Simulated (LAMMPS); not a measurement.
One boundary with several potentials: a symmetric tilt boundary about [1-10] in Al (fcc), boundary plane (331) of one grain on (-3-31) of the other, Σ19.

The levels:
- EAM-type AlCu.eam.alloy: classical force field (static), pair style eam/alloy, file AlCu.eam.alloy (LAMMPS); Cai and Ye, Phys Rev B, 54, 8398-8410 (1996)
- EAM-type AlFe_mm.eam.fs: classical force field (static), pair style eam/fs, file AlFe_mm.eam.fs (LAMMPS); Mendelev, Srolovitz, Ackland and Han, J Mater Res 20, 208-218 (2005)
- EAM-type Al_jnp.eam: classical force field (static), pair style eam, file Al_jnp.eam (LAMMPS); Jacobsen, Norskov and Puska, Phys Rev B, 35, 7423 (1987)
- EAM-type Al_mm.eam.fs: classical force field (static), pair style eam/fs, file Al_mm.eam.fs (LAMMPS)
- EAM-type NiAlH_jea.eam.alloy: classical force field (static), pair style eam/alloy, file NiAlH_jea.eam.alloy (LAMMPS); Moody and Baskes, Modell Sim Mater Sci Eng, 3, 289-307 (1995)

| potential | energy | excess volume | lattice constant |
|---|---|---|---|
| EAM-type AlCu.eam.alloy | 0.387 J/m² | 0.30 Å | 4.050 Å |
| EAM-type AlFe_mm.eam.fs | 0.446 J/m² | 0.43 Å | 4.033 Å |
| EAM-type Al_jnp.eam | 0.483 J/m² | 0.14 Å | 3.988 Å |
| EAM-type Al_mm.eam.fs | 0.454 J/m² | 0.40 Å | 4.045 Å |
| EAM-type NiAlH_jea.eam.alloy | 0.182 J/m² | 0.49 Å | 4.050 Å |

Caution: the potential EAM-type AlFe_mm.eam.fs is made for dilute Fe in Al.

Caution (row EAM-type Al_jnp.eam): the lowest energy was reached by under three starts, so a lower structure may have been missed.

Caution: the potential EAM-type NiAlH_jea.eam.alloy is made for Ni, Ni3Al and hydrogen in them.
